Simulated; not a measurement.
For SnS (Cmcm, No. 63, 4 atoms in the cell; start mp-559676; the structure of the high-temperature phase, here as a static lattice; the room-temperature phase is Pnma), PBEsol (PAW) gives:

```
Property                              Value
---------------------------  --------------
equilibrium volume per atom   23.04 Å³/atom
formation enthalpy           -0.477 eV/atom
```

### Question
What does PBE-D4 (plane waves, PAW) give for the same quantities?

### Answer

- equilibrium volume per atom: 23.34 Å³/atom (rises by 1.3 %)
- formation enthalpy: -0.517 eV/atom (moves by -0.040 eV/atom)

Changes are worked out from the printed values.

Unless a cell is named, each level is at its own relaxed cell (PBEsol 23.04, PBE-D4 23.34 Å³/atom).

Levels without +SOC leave out spin–orbit coupling, which shifts energies and cells of such heavy elements.

Caveats: a distance lies near a switch of the dispersion term, which can move the cell (PBE-D4); the relaxation could not lower the start's symmetry, so the cell can be a saddle point above a distorted one (PBEsol, PBE-D4). The program's density-functional and Hartree–Fock values are scalar-relativistic unless marked +SOC, with PAW data made under PBE.

A start named mp-… is a Materials Project structure, which need not be a measured phase.
